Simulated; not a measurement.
**Several settings converged on a (100) slab of NbC (cut from a parent of space group no. 225; 8 atoms in the cell)**

```xyz
8
Lattice="3.1513 0.0000 0.0000 -3.1513 3.1513 0.0000 0.0000 0.0000 20.6849" Properties=species:S:1:pos:R:3 pbc="T T T"
C      0.0000     0.0000     7.0000
C      1.5756     1.5756     9.2283
C      0.0000     0.0000    11.4566
C      1.5756     1.5756    13.6849
Nb     0.0000     0.0000     9.2283
Nb     1.5756     1.5756     7.0000
Nb     0.0000     0.0000    13.6849
Nb     1.5756     1.5756    11.4566
```

Base method: PBE (plane waves, PAW).

Base settings: basis.ecutwfc = 420 eV; kpoints.mp_grid.grid = 13 13 1; hamiltonian.xc = pbe; hamiltonian.pseudopotentials = {kind: paw} (the program's default PAW files); scf.occupations.method = fermi_dirac; scf.occupations.width = 0.1 eV.

The count of work is k-points × plane waves × bands × iterations; it is no time. 

**The vacuum**

The mesh stays at the base's, so the ladder's end is converged at best in this setting alone.

Only quantities that move along the ladder and can be compared are tabulated.

```csv
vacuum between outermost atoms (Å),free energy less the last step's (meV/atom),largest difference of a force vector from the last step's (eV/Å),count of work / last
3.0,-82.76,1.776,0.26
4.0,-7.30,0.593,0.34
5.0,-0.79,0.268,0.37
6.0,-0.37,0.114,0.34
7.0,-0.38,0.050,0.37
8.0,-0.27,0.023,0.40
10.0,-0.07,0.004,0.45
12.0,0.00,0.000,0.51
14.0,0.00,0.000,0.56
17.0,0.00,0.000,0.64
20.0,0.00,0.000,0.72
25.0,0.01,0.000,0.86
30.0,0.00,0.000,1.0
```

Smallest vacuum between outermost atoms (Å) that holds the free energy within 0.5 meV/atom of the last step, with all finer ones: 6.0, at 0.34 of the last step's count of work; the step before is off by 0.79 meV/atom.

Smallest vacuum between outermost atoms (Å) that holds the forces within 0.02 eV/Å of the last step, with all finer ones: 10.0; the step before is off by 0.023 eV/Å.

**The plane-wave cutoff**

The mesh stays at the base's, so the ladder's end is converged at best in this setting alone.

Only quantities that move along the ladder and can be compared are tabulated.

```csv
basis.ecutwfc,free energy less the last step's (meV/atom),largest difference of a force vector from the last step's (eV/Å),count of work / last
210 eV,1337.00,0.362,0.14
250 eV,442.60,0.042,0.18
295 eV,103.83,0.055,0.21
355 eV,14.31,0.006,0.27
420 eV,1.81,0.001,0.35
505 eV,0.30,0.000,0.46
630 eV,0.11,0.000,0.65
840 eV,0.00,0.000,1.0
```

Coarsest basis.ecutwfc that holds the forces within 0.01 eV/Å of the last step, with all finer ones: 355 eV, at 0.27 of the last step's count of work; the step before is off by 0.055 eV/Å.

Coarsest basis.ecutwfc that holds the free energy within 1 meV/atom of the last step, with all finer ones: 505 eV; the step before is off by 1.8 meV/atom.

**The depth of the slab**

On a (100) slab of NbC (cut from a parent of space group no. 225; 4 atoms in the cell), and deeper slabs.

Surface energy = (E_slab − N e_bulk)/2A, with e_bulk from the bulk crystal on its finest mesh (455 k-points); errors per atom of slab and bulk, whose meshes differ, grow with N. The bulk cell stands at 6.1 GPa at this level, so the slab is strained in the plane.

The mesh stays at the base's, so the ladder's end is converged at best in this setting alone.

Only quantities that move along the ladder and can be compared are tabulated.

```tsv
atoms	unrelaxed surface energy (J/m²)	count of work / last
4	1.688	0.047
8	1.741	0.12
12	1.705	0.22
16	1.702	0.39
20	1.709	0.57
28	1.701	1.0
```

Smallest size that holds the unrelaxed surface energy within 0.02 J/m² of the last step, with all finer ones: 12, at 0.22 of the last step's count of work; the step before is off by 0.041 J/m².

On the base run: the starting cell has typed, rounded lattice constants, without a prior relaxation at this level. The slab is cut from that crystal, and its faces are unrelaxed. Its lattice was rescaled by up to half a per cent. Spin polarisation is off. In the base run, forces exceed 1 eV/Å.

Keys are those of the program.
